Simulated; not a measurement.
## (AlAs)4/(InAs)6 zinc blende (001) superlattice on InAs

A (001) superlattice of 4 double layers of AlAs and 6 of InAs (both in the zinc blende type), in-plane lattice that of InAs; the cell holds Al4As10In6.

The numbers are results of PBE (plane waves to 420 eV, PAW), not measurements. No spin–orbit coupling; PBE gaps are too small against experiment. Its k-point mesh 7×7×1, Fermi–Dirac width 0.01 eV.

- period = 29.00 Å
- in-plane lattice vector = 4.378 Å
- strain of bulk AlAs held on this lattice, in plane and along the normal = +8.07 %, then -8.38 %
- PBE gap of the superlattice over the mesh and listed points off it = under 0.05 eV

```xyz
20
Lattice="4.3777 0.0000 0.0000 0.0000 4.3777 0.0000 0.0000 0.0000 29.0000" Properties=species:S:1:pos:R:3 pbc="T T T"
Al     0.0000     0.0000     0.0659
As     2.1889     0.0000     1.3787
Al     2.1889     2.1889     2.6904
As     0.0000     2.1889     4.0027
Al     0.0000     0.0000     5.3151
As     2.1889     0.0000     6.6267
Al     2.1889     2.1889     7.9395
As     0.0000     2.1889     9.2304
In     0.0000     0.0000    10.7842
As     2.1889     0.0000    12.3242
In     2.1889     2.1889    13.8678
As     0.0000     2.1889    15.4120
In     0.0000     0.0000    16.9574
As     2.1889     0.0000    18.5027
In     2.1889     2.1889    20.0481
As     0.0000     2.1889    21.5934
In     0.0000     0.0000    23.1376
As     2.1889     0.0000    24.6812
In     2.1889     2.1889    26.2213
As     0.0000     2.1889    27.7750
```
